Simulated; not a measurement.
Surface energy of the (111) surface of RuAl in its 1x1 cell (cut with top plane Al, bottom plane Ru), outermost plane spacing 0.87 Å in the ideal cut, worked from total energies, which count from the potentials' own zero.

Computed with PBE (plane waves to 420 eV, PAW).

Model: 14-atom slab, Al7Ru7, 11.3 Å thick at the start, 10x10x1 mesh, Fermi-Dirac 0.1 eV, dipole correction, all atoms relaxed; held to the start's symmetry, so lower structures may exist; no spin, no spin-orbit, no U.

```
quantity                                               value
--------------------------------------------  --------------
slab, Al7Ru7                                  -44916.7697 eV
bulk cell, AlRu, on the slab's in-plane mesh   -6417.4680 eV
area of one face                                   15.626 Å²
```

Task: What surface energy follows, as the mean over the slab's two faces?

Result: the slab holds N = 7 bulk cells, so E(slab) − N·E(bulk) = 5.507 eV. Divided by 2A = 31.25 Å² this is 176.2 meV/Å², and with 1 eV/Å² = 16.02 J/m², γ = 2.82 J/m².
